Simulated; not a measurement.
**One structure in several materials: (110) film, 3 layers, bare**

Calculation: PBE (plane waves to 420 eV, PAW).

Model cells with vacuum, each cut from its own PBE crystal and relaxed in the symmetry of the start; in-plane lattice held, smallest surface cell. Spin was allowed only where a name says so.

No spin-orbit coupling.

```
material            gap (eV)
----------------  ----------
MgO (rock salt)         1.26
LiCl (rock salt)  (withheld)
LiH (rock salt)         2.67
LiF (rock salt)         5.64
SrO (rock salt)   (withheld)
KBr (rock salt)         3.59
AgCl (rock salt)        0.84
KCl (rock salt)         4.06
NaCl (rock salt)        4.01
```

**Question.** What belongs in the gaps?

**Answer.** 
- LiCl (rock salt), gap (eV): 4.58
- SrO (rock salt), gap (eV): 0.96
